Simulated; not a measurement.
# NH2 on the 1x1 (111) surface of rock-salt TiN (cut with top plane N), one in a 2x2 cell, started at the site 'top N'

Host crystal: rock-salt TiN, a metal or without a clear band gap (PBE).

Level of theory: PBE (plane waves to 420 eV, PAW).

Model: 31-atom slab, 6.9 Å thick at the start under the adsorbate (thin: gaps and levels are the slab's own), 5x5x1 mesh, Fermi-Dirac 0.1 eV, dipole correction, 12 atoms held, the rest relaxed; start symmetry kept, larger cells not searched; spin-polarised, no spin-orbit, no U, no dispersion correction. The starting moment vanished. At the end it is bonded to N. In PBE this state lies 0.16 eV over the lowest of the starts that converged ('top Ti').

* **adsorption energy against NH3(g) − ½ H2(g)**: 738 meV
* **work function of the top face**: 4.73 eV
* **change of the step from the bottom to the top vacuum level, against the clean slab**: -1.93 eV
* **energy released by relaxation**: 1.23 eV
* **height of the binding atom over the mean of the host atoms within 0.3 Å of the top one**: 1.435 Å
* **magnetic moment of the cell**: 0.00 μB
* **nearest host atoms of the binding atom**: N at 1.39 Å, Ti at 2.74 Å, Ti at 3.04 Å
* **largest move of a host atom**: 0.15 Å
* **cost**: roughly 70 core-minutes

A negative adsorption energy means that the adsorbate is more stable on the surface than in its reference.
